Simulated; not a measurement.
## Amorphous In₂₄Sb₈Te₁₆

It comes from a melt-quench run on a machine-learned potential (CHGNet), relaxed afterwards by DFT. The hot cell started wider than the set density and was brought back towards it in steps. It is the lowest in DFT energy of 3 quenches. It is a model cell: composition and starting density were chosen by hand, and all elements were melted together. The geometry includes D3(BJ) dispersion.

Computed with PBE-D3(BJ), scalar-relativistic without spin-orbit coupling, PAW (unnamed code default set, large-core Te) (plane waves to 420 eV). Geometry, pressure, stress and energy are those of the PBE run. Its sampling: a 2×2×2 Γ-centred mesh; Fermi-Dirac width 0.05 eV; no spin polarisation. The levels at the Fermi energy are partly filled. A closed spacing in one fast-quenched cell at PBE doesn't show the material to be a metal.

| Property | Result |
|---|---|
| Number of atoms in the cell | 48 |
| Density (volume relaxed, with D3(BJ)) | 6.81 g/cm^3 |
| Volume per atom | 29.30 Å³ |
| Pressure on a 2×2×2 Γ-centred mesh | 5.4 kbar |
| Largest force and stress component on that mesh (the relaxation ran on one k-point at (1/4, 1/4, 1/4)) | 0.36 eV/Å and 0.8 GPa |
| Energy relative to InTe (Fm-3m) + zinc-blende InSb (lowest mix at this level among the phases computed, not always the ambient ones) | 0.139 eV/atom |
| Gap on a 2×2×2 Γ-centred mesh (PBE) | within the smearing (under twice its width) |

Bonds are counted up to In-In 3.41 Å, In-Sb 3.38 Å, In-Te 3.46 Å, Sb-Sb 3.22 Å, Sb-Te 3.40 Å, Te-Te 3.31 Å.

```
Quantity                                                                    Value
-----------------------  --------------------------------------------------------
Mean coordination of In  5.29 (1 with 3, 2 with 4, 11 with 5, 9 with 6, 1 with 7)
Mean coordination of Sb                       5.62 (5 with 5, 1 with 6, 2 with 7)
Mean coordination of Te             5.12 (1 with 3, 2 with 4, 7 with 5, 6 with 6)
Mean In-Te bond                              3.132 Å (spread 0.138 Å, 74 counted)
Mean In-Sb bond                              3.093 Å (spread 0.109 Å, 31 counted)
```

Its density started from a set value of 6.30 g/cm³. The simulated quench (nominally 53 K/ps over its main leg) is rapid and tends to freeze in more defects than a deposited or slowly cooled glass has. Values belong to this one cell and scatter from quench to quench. Volume and shape were free in the relaxation. Stress components on the final sampling reach 0.8 GPa. On a 2×2×2 Γ-centred mesh force components of up to 0.36 eV/Å stay, since the relaxation ran on one k-point at (1/4, 1/4, 1/4).
